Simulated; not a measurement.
Relaxation of the atoms of CdIn2S4 (Fd-3m, 14 atoms in the cell) at several settings

```xyz
14
Lattice="0.0000 5.4631 5.4631 5.4631 0.0000 5.4631 5.4631 5.4631 0.0000" Properties=species:S:1:pos:R:3 pbc="T T T"
Cd     0.0000     0.0000     0.0000
Cd     2.7315     2.7315     2.7315
In     4.0973     4.0973     6.8288
In     4.0973     6.8288     4.0973
In     6.8288     6.8288     6.8288
In     6.8288     4.0973     4.0973
S      6.7237     6.7237     4.2024
S      6.9339     9.4552     6.9339
S      4.2024     4.2024     4.2024
S      9.4552     6.9339     6.9339
S      6.7237     4.2024     6.7237
S      6.9339     6.9339     9.4552
S      4.2024     6.7237     6.7237
S      9.4552     9.4552     9.4552
```

Base: PBE, PAW files. Its settings: basis.ecutwfc = 420 eV; kpoints.mp_grid.grid = 5 5 5; hamiltonian.xc = pbe; hamiltonian.pseudopotentials = {kind: paw} (the program's default PAW files); scf.occupations.method = gaussian; scf.occupations.width = 0.05 eV. Starting volume 23.29 Å³ per atom.

Each line gives the change from the base single point and the result:

- relax: default → atoms: pressure 1.68 GPa; relaxation steps 3; free energy against the base single point -0.1 meV/atom.
- atoms moved at random; relax: default → atoms; relax.f_tol: default → 0.1 eV/Å: pressure 1.68 GPa; largest force (vector length) 0.006 eV/Å; relaxation steps 3; free energy against the base single point -0.1 meV/atom.
- atoms moved at random; relax: default → atoms; relax.f_tol: default → 0.03 eV/Å: pressure 1.68 GPa; largest force (vector length) 0.006 eV/Å; relaxation steps 4; free energy against the base single point -0.1 meV/atom.

The starting cell comes from a database of computed structures (which also holds hypothetical and non-ambient phases and stackings), without a prior relaxation at this level. The program's pressure includes its estimate of the finite-basis (Pulay) stress.

Keys are those of the program.
